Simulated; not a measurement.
Here is the system:

Host crystal: wurtzite ZnO, with a band gap (PBE, scalar-relativistic without spin-orbit coupling).

End structure of Cl on the 1x1 (10-10) surface of wurtzite ZnO (cut with top plane O + Zn), one in a 2x1 cell, started at the site 'top O':

```
CELL_PARAMETERS angstrom
      6.55898     0.00000     0.00000
      0.00000     5.29379     0.00000
      0.00000     0.00000    28.50000
ATOMIC_POSITIONS crystal
  O  0.25000 0.37743 0.33452
  O  0.75000 0.37743 0.33452
  Zn 0.25000 0.03125 0.34633
  Zn 0.75000 0.03125 0.34633
  O  0.00000 0.87215 0.36753
  O  0.50000 0.87215 0.36753
  Zn 0.00000 0.49479 0.36289
  Zn 0.50000 0.49479 0.36289
  O  0.00000 0.37176 0.43285
  O  0.50000 0.37176 0.43285
  Zn 0.00000 0.99599 0.43628
  Zn 0.50000 0.99599 0.43628
  O  0.25000 0.87014 0.46746
  O  0.75000 0.87014 0.46746
  Zn 0.25000 0.49048 0.46515
  Zn 0.75000 0.49048 0.46515
  O  0.25000 0.36996 0.53194
  O  0.75000 0.37201 0.53251
  Zn 0.25000 0.99142 0.53463
  Zn 0.75000 0.99293 0.53479
  O  0.00027 0.87049 0.56623
  O  0.49973 0.87049 0.56623
  Zn 0.00278 0.49282 0.56521
  Zn 0.49722 0.49282 0.56521
  O  0.00285 0.36378 0.63173
  O  0.49715 0.36378 0.63173
  Zn 0.99871 0.98784 0.63584
  Zn 0.50129 0.98784 0.63584
  O  0.25000 0.84176 0.65961
  O  0.75000 0.86236 0.66305
  Zn 0.25000 0.48400 0.66977
  Zn 0.75000 0.51255 0.65372
  Cl 0.25000 0.23582 0.73196
```

Slab: 33 atoms, 9.4 Å thick at the start under the adsorbate (thin: gaps and levels are the slab's own); k 3x4x1, smearing 0.01 eV, dipole-corrected; single point; on the structure that PBE left under its start's symmetry; spin-polarised, ending with about 1.0 μB a cell, a value that depends on the mesh; orders that need a larger cell were not tried, no spin-orbit, no U, no dispersion correction. The slab shows no gap over 0.04 eV on its mesh. The program's check for a lower electronic state was not made. It is one chosen start, not shown to be the lowest state of the adsorbate.

A negative adsorption energy means that the adsorbate is more stable on the surface than in its reference.

**Question.** What adsorption energy against ½ Cl2(g) at the same level does r2SCAN, at the PBE geometry and the start's symmetry give?

**Answer.** -0.39 eV

**Question.** Predict the change of the step from the bottom to the top vacuum level, against the clean slab from r2SCAN, at the PBE geometry and the start's symmetry.

**Answer.** 1.44 eV
